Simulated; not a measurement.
The reference is ZnCu$_{2}$SnSe$_{4}$ (space group I-4, No. 82; a = 5.7636 Å, c = 11.5260 Å).

Levels (PAW): PBE (420 eV, no SOC); r2SCAN (500 eV, without spin-orbit coupling).

The geometry is relaxed with PBE.

```
Property        Value
------------  -------
PBE pressure  0.0 GPa
```

With r2SCAN at the same geometry, the pressure goes from zero to -2.2 GPa.

Single points use the geometry relaxed with PBE. Their cutoffs differ, which shifts pressures a little. Whether these cells are dynamically stable was not tested. The final runs are not spin-polarised. Gaps under 0.05 eV, about the width of the smearing, are given as zero.
